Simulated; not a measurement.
An H-capped Sn nanowire along [110], 6 atoms a period besides the caps, relaxed period 4.783 Å, atoms relaxed at each strain.

```tsv
strain	energy (meV a period)	axial force (nN)
-0.015	+11.1	-0.49
+0.015	+9.0	+0.39
```

Calculation: PBE (plane waves to 420 eV, PAW). Mesh 1×1×8. No spin polarisation. Periodic along z alone, with about 11 Å of vacuum beside it. An idealised model, cut from the bulk lattice. Symmetry and one short period hold its shape; lower forms weren't sought. Values not marked SOC lack spin–orbit coupling. Buckling under compression is shut out by symmetry and the short period. Energies are free energies at a Fermi–Dirac width of 0.02 eV, from the unstrained cell.

Largest distance between nuclei across the axis 8.3 Å.

Task: Work out the axial stiffness dF/dε in two ways, and what it means for a modulus.

Result: From the forces: (+0.39 − (-0.49))/0.030 = 29.3 nN. From the energies: (E₊ + E₋)/(ε² c) = 0.0201 eV/(0.015² × 4.783 Å) = 18.68 eV/Å = 29.9 nN. The two agree to within 3 %. A modulus needs an area, which is a convention at this size: a disc as wide as the nuclei (8.3 Å) gives 54 GPa, one 2.5 Å wider 32 GPa.
